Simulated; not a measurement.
A structure of GaS on GaS (facing S atop S, which symmetry holds and which is mostly a maximum against sliding) off equilibrium:

```xyz
8
Lattice="3.5913 0.0000 0.0000 -1.7957 3.1102 0.0000 0.0000 0.0000 30.3800" Properties=species:S:1:pos:R:3 pbc="T T T"
S      1.7957     1.0367     9.0000
Ga     0.0000     2.0735    10.0900
Ga     0.0000     2.0735    12.5500
S      1.7957     1.0367    13.6400
S      1.7957     1.0367    16.7400
Ga     0.0000     2.0735    17.8300
Ga     0.0000     2.0735    20.2900
S      1.7957     1.0367    21.3800
```

All values below come from PBE+D3(BJ) (plane waves to 420 eV, PAW). Scalar-relativistic, without spin–orbit coupling. Its k-point mesh 9×9×1, Fermi–Dirac width 0.01 eV. A dipole correction is on.

**Question.** What forces act on the atoms (eV/Å, in the order given)?

**Answer.** 
```tsv
atom	Fx	Fy	Fz
S1	0.000	0.000	-0.017
Ga2	0.000	0.000	0.081
Ga3	0.000	0.000	-0.163
S4	0.000	0.000	-0.402
S5	0.000	0.000	0.402
Ga6	0.000	0.000	0.163
Ga7	0.000	0.000	-0.081
S8	0.000	0.000	0.017
```
